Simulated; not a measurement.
## PBE against r2SCAN: WC, strain tensor (xx, yy, zz, yz, xz, xy) = (−0.74, +1.81, +0.24, +0.57, +0.31, +0.73) %

Start from WC (space group P-6m2, No. 187; a = 2.923 Å, c = 2.846 Å; relaxed with 0.1 eV smearing). Axes: x lies along a and z along c of the hexagonal cell.

(Cell as relaxed with PBE.)

Levels (PAW, earlier PAW set): PBE (420 eV, no SOC); r2SCAN (500 eV, no spin-orbit coupling).

Each level relaxes its own structure.

```json
[
 {"base": "volume per atom", "PBE": "10.53 Å³", "r2SCAN": "10.42 Å³"},
 {"base": "lattice parameter a", "PBE": "2.923 Å", "r2SCAN": "2.913 Å"},
 {"base": "band gap", "PBE": "zero", "r2SCAN": "zero"}
]
```

Modification: the symmetric strain tensor [-0.0074 0.0072 0.0030; 0.0072 0.0181 0.0057; 0.0030 0.0057 0.0024], atoms relaxed at fixed cell.

| quantity | PBE | r2SCAN |
|---|---|---|
| band gap | zero | zero |
| stress (xx, yy, zz, yz, xz, xy; compression positive) | (1.1, -10.8, -3.9, -3.1, -1.7, -3.1) GPa | (1.1, -11.4, -4.1, -3.3, -1.8, -3.3) GPa |
| shortest interatomic distance | 2.205 Å | 2.197 Å |
| energy relative to the base (free energy F) | +10 meV/atom | +11 meV/atom |

PBE's shortest interatomic distance lies 0.008 Å above r2SCAN's (0.3 %); PBE's energy relative to the base lies 0.4 meV/atom below r2SCAN's; the two agree on the band gap. Neither level is exact; r2SCAN is the comparison here, not a measurement.

Whether these cells are dynamically stable was not tested. All final runs are without spin polarisation.
